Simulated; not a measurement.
**(MgO)13/(ZnO)7 wurtzite (0001) superlattice on GaN (MgO held in this type, which need not be the stable form)**

A (0001) superlattice of 13 layers of MgO and 7 of ZnO (both in the wurtzite type), in-plane lattice that of GaN; the cell holds Mg13O20Zn7 (MgO held in this type, which need not be the stable form). Offsets are the edge of ZnO less that of MgO.

Values marked by level come from PBE (plane waves to 420 eV, PAW); HSE06 (plane waves to 420 eV, PAW). Geometries and values that name no level are of the first. No spin–orbit coupling; PBE gaps are too small against experiment. Its k-point mesh 9×9×1, Fermi–Dirac width 0.01 eV. HSE06 ran on meshes of its own (9×9×4); its edges and gaps are taken over the mesh and over extra points off it, mostly where PBE has its edges.

| Item | Value |
|---|---|
| period | 53.17 Å |
| in-plane lattice vector | 3.218 Å |
| strain of bulk ZnO held on this lattice, in plane and along the normal | -1.87 %, then +1.69 % |
| PBE gap of the superlattice over the mesh and listed points off it | 0.91 eV |
| slope of the mean potential energy in MgO | +1.6 MV/cm × e |
| slope of the mean potential energy in ZnO | -2.7 MV/cm × e |
| valence offset, ZnO less MgO (PBE) | +1.26 eV |
| valence offset, ZnO less MgO (HSE06 edges on the PBE line-up) | +1.24 eV |
| conduction offset, ZnO less MgO (HSE06 edges on the PBE line-up) | -1.73 eV |
| alignment (HSE06 edges on the PBE line-up) | type I (straddling) |

```xyz
40
Lattice="3.2181 0.0000 0.0000 -1.6091 2.7870 0.0000 0.0000 0.0000 53.1720" Properties=species:S:1:pos:R:3 pbc="T T T"
Mg     0.0000     1.8580    -0.1090
O      0.0000     1.8580     1.8820
Mg     1.6091     0.9290     2.5356
O      1.6091     0.9290     4.5253
Mg     0.0000     1.8580     5.1786
O      0.0000     1.8580     7.1682
Mg     1.6091     0.9290     7.8216
O      1.6091     0.9290     9.8113
Mg     0.0000     1.8580    10.4648
O      0.0000     1.8580    12.4545
Mg     1.6091     0.9290    13.1080
O      1.6091     0.9290    15.0978
Mg     0.0000     1.8580    15.7513
O      0.0000     1.8580    17.7411
Mg     1.6091     0.9290    18.3946
O      1.6091     0.9290    20.3845
Mg     0.0000     1.8580    21.0380
O      0.0000     1.8580    23.0278
Mg     1.6091     0.9290    23.6814
O      1.6091     0.9290    25.6712
Mg     0.0000     1.8580    26.3247
O      0.0000     1.8580    28.3145
Mg     1.6091     0.9290    28.9680
O      1.6091     0.9290    30.9579
Mg     0.0000     1.8580    31.6145
O      0.0000     1.8580    33.6083
Zn     1.6091     0.9290    34.3112
O      1.6091     0.9290    36.3114
Zn     0.0000     1.8580    36.9978
O      0.0000     1.8580    38.9997
Zn     1.6091     0.9290    39.6864
O      1.6091     0.9290    41.6883
Zn     0.0000     1.8580    42.3750
O      0.0000     1.8580    44.3771
Zn     1.6091     0.9290    45.0637
O      1.6091     0.9290    47.0660
Zn     0.0000     1.8580    47.7520
O      0.0000     1.8580    49.7545
Zn     1.6091     0.9290    50.4442
O      1.6091     0.9290    52.4414
```
